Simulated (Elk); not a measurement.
```
CELL_PARAMETERS angstrom
      0.00000     2.41222     2.41222
      2.41222     0.00000     2.41222
      2.41222     2.41222     0.00000
ATOMIC_POSITIONS crystal
  Ca 0.01036 0.01036 0.98964
  O  0.50000 0.50000 0.50000
```

Method: PBE, all-electron FP-LAPW, Elk's shipped species files, APW+lo basis with extra local orbitals (Elk).

The set-up and first iterations of an Elk log for CaO (I4mm, 2 atoms in the cell):

```
│ Elk code version 10.2.4 │

All units are atomic (Hartree, Bohr, etc.)

│ Ground-state run starting from atomic densities │

Lattice vectors :
   0.000000000       4.558425704       4.558425704
   4.558425704       0.000000000       4.558425704
   4.558425704       4.558425704       0.000000000

Unit cell volume      :    189.4412881
Brillouin zone volume :    1.309377781

Muffin-tin inner radius fraction :   0.1000000000E-01

Nuclei treated as point charges

Species :    1 (Ca)
 parameters loaded from : Ca.in
 name : calcium
 nuclear charge    :   -20.00000000
 electronic charge :    20.00000000
 atomic mass :    73057.72469
 muffin-tin radius :    2.400000000
 number of radial points in muffin-tin :    497
 atomic positions (lattice), magnetic fields (Cartesian) :
   1 :   0.00000000  0.00000000  0.00000000    0.00000000  0.00000000  0.00000000

Species :    2 (O)
 parameters loaded from : O.in
 name : oxygen
   [... lines left out ...]
Maximum |G+k| for APW functions       :    3.809523810
Maximum (1/2)|G+k|²                   :    7.256235828
Maximum |G| for potential and density :    14.00000000
 potential will be trimmed for |G| > 2 gkmax
Constant for pseudocharge density :    8
Radial integration step length :    4

G-vector grid sizes :     30    30    30
Number of G-vectors :     8801

Maximum angular momentum used for
 APW functions                      :    8
 outer part of muffin-tin           :    6
 inner part of muffin-tin           :    3

Total nuclear charge    :   -28.00000000
Total core charge       :    12.00000000
Total valence charge    :    16.00000000
Total excess charge     :    0.000000000
Total electronic charge :    28.00000000

Effective Wigner radius, rₛ :    1.173300707

Number of empty states         :    8
Total number of valence states :   16
Total number of core states    :   12

Conduction state local-orbitals added automatically
Total number of local-orbitals :  135

Exchange-correlation functional :     20     0     0
 Perdew-Burke-Ernzerhof, Phys. Rev. Lett. 77, 3865 (1996)
 gradient requirement :    1
 generalised gradient approximation (GGA)

Smearing type :    3
 Fermi-Dirac
Smearing width :   0.7349860000E-03
Effective electronic temperature (K) :    232.0902224

Mixing type :    3
 Broyden mixing, J. Phys. A: Math. Gen. 17, L317 (1984)

Kohn-Sham potential initialised from atomic data
│ Self-consistent loop started │
│ Loop number : 1 │
 total energy                :     -760.751608620
│ Loop number : 2 │
 total energy                :     -760.675251460
RMS change in Kohn-Sham potential (target) :    1.180895793     (  0.3700000000E-15)
Absolute change in total energy (target)   :   0.7635716059E-01 (  0.3700000000E-13)
│ Loop number : 3 │
 total energy                :     -760.609755237
RMS change in Kohn-Sham potential (target) :    1.155400346     (  0.3700000000E-15)
Absolute change in total energy (target)   :   0.8458551328E-01 (  0.3700000000E-13)
│ Loop number : 4 │
 total energy                :     -757.988636664
RMS change in Kohn-Sham potential (target) :   0.5167607817     (  0.3700000000E-15)
Absolute change in total energy (target)   :    2.642264951     (  0.3700000000E-13)
│ Loop number : 5 │
 total energy                :     -756.623996019
RMS change in Kohn-Sham potential (target) :   0.1691295814     (  0.3700000000E-15)
Absolute change in total energy (target)   :    2.025206883     (  0.3700000000E-13)
│ Loop number : 6 │
 total energy                :     -756.132042231
RMS change in Kohn-Sham potential (target) :   0.5166595911E-01 (  0.3700000000E-15)
Absolute change in total energy (target)   :   0.9982555082     (  0.3700000000E-13)
│ Loop number : 7 │
 total energy                :     -755.901043238
RMS change in Kohn-Sham potential (target) :   0.1267417595E-01 (  0.3700000000E-15)
   [... lines left out ...]
```

Question: Will this run converge, and how will it end?

Answer: The run ended unconverged after 100 iterations. Its targets lie below the rounding error of double-precision arithmetic, so more iterations would not help. The total energy had nevertheless settled, at -755.8678397 Ha, and is usable at these settings. The log goes on:

```
 total energy                :     -755.867839727
RMS change in Kohn-Sham potential (target) :   0.7382668746E-09 (  0.3700000000E-15)
   [... lines left out ...]
RMS change in Kohn-Sham potential (target) :   0.6318869253E-09 (  0.3700000000E-15)
Absolute change in total energy (target)   :   0.8269580576E-09 (  0.3700000000E-13)
│ Loop number : 98 │
 total energy                :     -755.867839724
RMS change in Kohn-Sham potential (target) :   0.1339952146E-08 (  0.3700000000E-15)
Absolute change in total energy (target)   :   0.2200749805E-08 (  0.3700000000E-13)
│ Loop number : 99 │
 total energy                :     -755.867839724
RMS change in Kohn-Sham potential (target) :   0.1120266518E-08 (  0.3700000000E-15)
Absolute change in total energy (target)   :   0.1850821718E-09 (  0.3700000000E-13)
│ Loop number : 100 │
Reached self-consistent loops maximum

Energies :
 Fermi                       :     0.169719246633
 total energy                :     -755.867839725

Density of states at Fermi energy :   0.1360580709E-06
 (states/Hartree/unit cell)

Estimated indirect band gap :   0.1350217951
 from k-point      1 to k-point      8
Estimated direct band gap   :   0.1485877682
 at k-point      8

Charges :
 core                        :    12.00000000
 valence                     :    16.00000000
 interstitial                :    2.029456664
 muffin-tins (core leakage)
  species :    1 (Ca)
   atom    1                 :    18.28077991     (  0.1963277896E-07)
  species :    2 (O)
   atom    1                 :    7.689763426     (  0.8417139208E-08)
 total in muffin-tins        :    25.97054334
 total calculated charge     :    28.01684490
 total charge                :    28.00000000
 error                       :   0.1684490402E-01

│ Self-consistent loop stopped │
```

The starting cell has typed, rounded lattice constants, without a prior relaxation at this level. Its lattice was rescaled by up to half a per cent. One atom was moved a little off its site on purpose. Values depend on the basis (sphere radii, cutoffs, local orbitals), which need not be converged.

The run was DFT, PBE, all-electron FP-LAPW, Elk's shipped species files, APW+lo basis with extra local orbitals. Main settings of its input:

* **xctype**: 20
* **rgkmax**: 8
* **swidth**: 0.000734986 Ha
* **ngridk**: 4 4 4
* **gmaxvr**: 14 1/bohr
* **nxlo**: 2
* **lorbcnd**: true
* **lmaxi**: 3
* **epspot**: 3.7e-16 Ha
* **epsengy**: 3.7e-14 Ha
* **maxscl**: 100
